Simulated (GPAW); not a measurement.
**A short convergence ladder for HfC (Fm-3m, 2 atoms in the cell)**

```xyz
2
Lattice="0.0000 2.3316 2.3316 2.3316 0.0000 2.3316 2.3316 2.3316 0.0000" Properties=species:S:1:pos:R:3 pbc="T T T"
Hf     0.0000     0.0000     0.0000
C      2.3316     2.3316     2.3316
```

Base method: LDA (Perdew-Wang 92), GPAW PAW datasets LDA (gpaw-data 1.0.1) (plane waves; GPAW 25.7.0).

Base settings: mode = pw; ecut = 900 eV; xc = LDA; kpts = 7 7 7; mesh shift (steps) = 0 0 0; occupations.name = fermi-dirac; occupations.width = 0.1 eV; nbands = -6; convergence.density = 1e-05 e/electron; convergence.energy = 1e-05 eV/electron.

**The force threshold of a relaxation**

On HfC (I4mm, 2 atoms in the cell): one atom moved by 0.15 angstrom, then the atoms relaxed with the cell held fixed.

In this ladder: optimizer = BFGS.

The mesh stays at the base's, so the ladder's end is converged at best in this setting alone.

Only quantities that move along the ladder and can be compared are tabulated.

| fmax | free energy less the last step's (meV/atom) | largest force left (eV/Å) | relaxation steps |
|---|---|---|---|
| 0.2 eV/Å | 0.69 | 0.1407 | 2 |
| 0.05 eV/Å | 0.01 | 0.0150 | 3 |
| 0.02 eV/Å | 0.01 | 0.0150 | 3 |
| 0.001 eV/Å | 0.00 | 0.0010 | 5 |

Coarsest fmax in the ladder that leaves no force above 0.02 eV/Å: 0.05 eV/Å, where the largest force left is 0.0150 eV/Å. The step that met this threshold also met 0.02 eV/Å, so the two runs ended alike.

Coarsest fmax that holds the free energy within 0.05 meV/atom of the last step, with all finer ones: 0.05 eV/Å; the step before is off by 0.69 meV/atom.

On the base run: the starting cell has typed, rounded lattice constants, without a prior relaxation at this level. Its lattice was rescaled by up to half a per cent.
